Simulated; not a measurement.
Consider the following.

```
CaS
1.0
    4.02205     0.00000     0.00000
    2.01102     3.48320     0.00000
    2.01102    -1.16107     3.30699
Ca S
1 1
Direct
  0.00000   0.00000   0.00000
  0.00000   0.50000   0.50000
```

No spin polarisation.

All numbers come from plane-wave PAW DFT at the PBE level (unnamed code 420 eV), scalar-relativistic without spin-orbit coupling. Settings: 10×10×10 k-points, 0.05 eV Fermi–Dirac smearing.

Task: Predict the in-plane stress and space group.

Result: The mean in-plane stress (compression positive) is +0.5 GPa. The space group comes out as R-3m (No. 166).

The cells carry an imposed strain or load. No phonon test of stability was made. The cell was made from CaS in the rock salt structure (space group Fm-3m, No. 225) by this change: biaxial strain −0.42 %, plane normal [111], relaxed out of plane.
